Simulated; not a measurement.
SiO2 under a change: tensor shear ε_xy = +0.40 %

Consider SiO2 (space group P4_12_12, No. 92; a = 4.980 Å, c = 6.917 Å). Axes: x, y, z lie along a, b, c of the conventional cell.

Now apply this change: tensor shear ε_xy = +0.40 % (engineering shear γ = 0.0080), atoms relaxed at fixed cell.

Method: r2SCAN, no spin-orbit coupling, earlier PAW set. k-mesh 6×6×4 (Γ-centred); smearing 0.05 eV (Fermi–Dirac).

```tsv
quantity	base	changed	shift
volume per atom	14.29 Å³	14.29 Å³	0.00 Å³
space group	P4_12_12 (No. 92)	C222_1 (No. 20)	–
shortest interatomic distance	1.613 Å	1.612 Å	-0.0001 Å
energy relative to the base (free energy F)	0 meV/atom	+0.1 meV/atom	+0.1 meV/atom
band gap	6.35 eV	6.35 eV	0.00 eV
gap character	direct at Γ	direct at Γ	–
electron mass	0.53 mₑ (at Γ)	0.53 mₑ (at Γ)	–
valence-band top at Γ (three highest levels, from the VBM)	0.00, -0.31, -0.31 eV	0.00, -0.31, -0.32 eV	–
stress (xx, yy, zz, yz, xz, xy; compression positive)	–	(0.02, 0.02, 0.01, 0.00, 0.00, -0.22) GPa	–
```

Final structure:

```xyz
12
Lattice="4.9797 0.0199 0.0000 0.0199 4.9797 0.0000 0.0000 0.0000 6.9166" Properties=species:S:1:pos:R:3 pbc="T T T"
Si     1.5100     1.5100     0.0000
Si     4.0018     0.9978     5.1875
Si     0.9978     4.0018     1.7292
Si     3.4896     3.4896     3.4583
O      1.1843     0.5492     1.2543
O      3.6875     1.9611     3.9322
O      1.3121     3.0385     0.4739
O      3.8153     4.4504     4.7127
O      4.4504     3.8153     2.2040
O      1.9611     3.6875     2.9845
O      3.0385     1.3121     6.4428
O      0.5492     1.1843     5.6623
```

The cells carry an imposed strain or load. Masses are band curvatures over ±0.01 Å⁻¹ around the edge. Whether these cells are dynamically stable was not tested. Labels are those of the standard path for the cell's own space group.
